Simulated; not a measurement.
PbTiO3 (tetragonal perovskite), cell Ti18Pb18O54, with the crystal as the starting point [in the run: it stayed crystalline; mean temperature 309 K (target 300 K); cell edges -1, -1, +17 % from the start crystal's; besides heat or pressure, so large a change may be the level's miss, or another phase or state]; MD at a mean temperature of 309 K and a mean pressure of -0.2 GPa, 1.8 ps sampled (in preparation the cell's angles were held), k-points: Γ only, no spin polarisation or spin-orbit coupling.

Prepared at the same level. Nuclei are classical, so zero-point motion is missing. On the run's last frame a denser k-mesh moved the forces by 0.015 eV/Å rms, the static pressure by -0.11 GPa and the free energy by -4 meV/atom, which is about how far such values are converged. Warnings of the run: stress scf threshold loose, symmetry auto disabled.

Task: Give the first peak of g(O-Pb); first peak of g(Pb-Ti); first peak of g(O-Ti); first peak of g(Pb-Pb); density at the level the program with PBE.

Result: 
The first peak of g(O-Pb) is 2.49 Å, height 4.2, the first peak of g(Pb-Ti) is 3.45 Å, height 7.4 and the first peak of g(O-Ti) comes out as 1.74 Å, height 7.0. The first peak of g(Pb-Pb) is 3.84 Å, height 4.9. The density is 7.00 g/cm³.
